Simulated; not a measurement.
## (AlN)6/(GaN)2 zinc blende (110) superlattice on GaN (AlN and GaN held in this type, which need not be the stable form)

A (110) superlattice of 6 layers of AlN and 2 of GaN (both in the zinc blende type), in-plane lattice that of GaN; the cell holds Al6N8Ga2 (AlN and GaN held in this type, which need not be the stable form).

Computed with PBE (plane waves to 420 eV, PAW). Scalar-relativistic, without spin–orbit coupling; PBE gaps are too small against experiment. Its k-point mesh 7×5×2, Fermi–Dirac width 0.01 eV.

The period is 12.42 Å and the in-plane lattice vector is 3.216 Å. The strain of bulk AlN held on this lattice, in plane and along the normal is +3.30 %, then -1.30 % and the PBE gap of the superlattice over the mesh and listed points off it is 2.69 eV.

```
CELL_PARAMETERS angstrom
      3.21633     0.00000     0.00000
      0.00000     4.54853     0.00000
      0.00000     0.00000    12.42434
ATOMIC_POSITIONS crystal
  Al 0.00000 0.00254 0.99928
  N  0.50000 0.24213 0.00076
  Al 0.50000 0.50120 0.12268
  N  0.00000 0.74540 0.12222
  Al 0.00000 0.00034 0.24602
  N  0.50000 0.24567 0.24623
  Al 0.50000 0.50034 0.36984
  N  0.00000 0.74567 0.36962
  Al 0.00000 0.00120 0.49318
  N  0.50000 0.24540 0.49364
  Al 0.50000 0.50254 0.61658
  N  0.00000 0.74213 0.61510
  Ga 0.00000 0.00340 0.74329
  N  0.50000 0.25932 0.74142
  Ga 0.50000 0.50340 0.87256
  N  0.00000 0.75932 0.87444
```
